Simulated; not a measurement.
Take BaS in the rock salt structure (space group Fm-3m, No. 225; a = 6.429 Å) as the base. Axes: x, y, z lie along the cube axes.

All numbers come from PBE, no spin-orbit coupling.

Base values:

The valence-band top at Γ is 0.00, 0.00, 0.00 eV. The electron mass is 1.3 mₑ along k, 0.34 mₑ across (at X) and the valley order is X along ⟨100⟩ 2.23 eV; Γ 3.59 eV.

It is then changed as follows: uniaxial strain ε_zz = +2.00 %, all other strain components held at zero; the atoms relax in the strained cell.

Problem. How does this affect the valence-band top at Γ, electron mass, valley order and stress?

Solution. The valence-band top at Γ (three highest levels, from the VBM) becomes 0.00, 0.00, -0.05 eV (base: 0.00, 0.00, 0.00 eV); the electron mass changes from 1.3 mₑ along k, 0.34 mₑ across (at X) to 1.3 mₑ along k, 0.35 mₑ across (at X); the valley order (the lowest conduction-band minima on the path, energy above the VBM, named in the base's zone) changes from X along ⟨100⟩ 2.23 eV; Γ 3.59 eV to X along [100] 2.24 eV; X along [001] 2.25 eV; Γ 3.46 eV; the stress (xx, yy, zz, yz, xz, xy; compression positive) is (-0.35, -0.35, -1.58, 0.00, 0.00, 0.00) GPa.

The levels and masses belong to the bands next to the band gap. Masses are band curvatures over ±0.01 Å⁻¹ around the edge. Along k means along the line from Γ to the band edge. Whether these cells are dynamically stable was not tested.
